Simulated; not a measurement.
wurtzite ZnS, (10-10) cell, strained to CdS (ZnS held in this type, which need not be the stable form; held in plane at the lattice of CdS): strain +9.14 and +8.30 % in plane, -5.61 % along the normal after relaxing.

```
CELL_PARAMETERS angstrom
      4.19648     0.00000     0.00000
      0.00000     6.82890     0.00000
      0.00000     0.00000     6.28638
ATOMIC_POSITIONS crystal
  Zn 0.00000 0.00302 0.99857
  S  0.00000 0.37298 0.01694
  Zn 0.50000 0.50302 0.16810
  S  0.50000 0.87298 0.14973
  Zn 0.50000 0.00302 0.49857
  S  0.50000 0.37298 0.51694
  Zn 0.00000 0.50302 0.66810
  S  0.00000 0.87298 0.64973
```

Values marked by level come from PBE (plane waves to 420 eV, PAW); r2SCAN (plane waves to 500 eV, PAW); PBE with spin-orbit coupling (plane waves to 420 eV, PAW); HSE06 (plane waves to 420 eV, PAW); HSE06 with spin-orbit coupling (plane waves to 420 eV, PAW). Geometries and values that name no level are of the first. Values not marked SOC have no spin–orbit coupling; PBE gaps are too small against experiment. Its k-point mesh 7×5×5, Fermi–Dirac width 0.01 eV. HSE06 ran on meshes of its own (5×3×3, 4×3×3); its edges and gaps are taken over the mesh and over extra points off it, mostly where PBE has its edges.

All levels ran on one geometry.

| level | mesh | gap (eV) | valence edge over the mean potential (eV) | conduction edge (eV) |
|---|---|---|---|---|
| PBE | 7×5×5 | 1.15 | 1.52 | 2.67 |
| r2SCAN | 7×5×5 | 1.64 | 1.25 | 2.89 |
| HSE06 | 5×3×3 | ___ | ___ | ___ |
| PBE+SOC | 7×5×5 | 1.15 | 1.52 | 2.67 |
| HSE06+SOC | 4×3×3 | ___ | ___ | ___ |

**Question.** Complete the blanks.

**Answer.** 
- HSE06, gap (eV): 2.27
- HSE06, valence edge over the mean potential (eV): 0.84
- HSE06, conduction edge (eV): 3.11
- HSE06+SOC, gap (eV): 2.26
- HSE06+SOC, valence edge over the mean potential (eV): 0.85
- HSE06+SOC, conduction edge (eV): 3.11
